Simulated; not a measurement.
**Response to strain in NaF**

Start from NaF in the rock salt structure (space group Fm-3m, No. 225; a = 4.7012 Å). Axes: x, y, z lie along the cube axes.

Strains are applied to the cell and any free atomic positions relax.

Level of theory: PBE (PAW; 420 eV plane waves; scalar-relativistic without spin-orbit coupling).

Notes on the quantities. pressure: mean of the normal stresses, compression positive; energy relative to the base: free energy F.

```tsv
case	pressure	energy relative to the base	band gap
base	0.00 GPa	0 meV/atom	6.09 eV
uniaxial strain ε_zz = −2.00 %	1.00 GPa	+1.6 meV/atom	6.19 eV
uniaxial strain ε_zz = −1.50 %	0.73 GPa	+0.9 meV/atom	6.16 eV
uniaxial strain ε_zz = −1.00 %	0.47 GPa	+0.4 meV/atom	6.14 eV
uniaxial strain ε_zz = −0.50 %	0.23 GPa	+0.1 meV/atom	6.11 eV
uniaxial strain ε_zz = +0.50 %	-0.22 GPa	+0.1 meV/atom	6.06 eV
uniaxial strain ε_zz = +1.00 %	-0.42 GPa	+0.4 meV/atom	6.04 eV
uniaxial strain ε_zz = +2.00 %	?	?	?
uniaxial strain ε_zz = +2.50 %	-0.98 GPa	+2.0 meV/atom	5.96 eV
uniaxial strain ε_zz = +3.00 %	-1.15 GPa	+2.9 meV/atom	5.93 eV
```

Q: Complete the table.

A: 
- uniaxial strain ε_zz = +2.00 %, pressure: -0.81 GPa
- uniaxial strain ε_zz = +2.00 %, energy relative to the base: +1.3 meV/atom
- uniaxial strain ε_zz = +2.00 %, band gap: 5.98 eV

Gaps are read on the SCF mesh and a high-symmetry path. Whether these cells are dynamically stable was not tested.
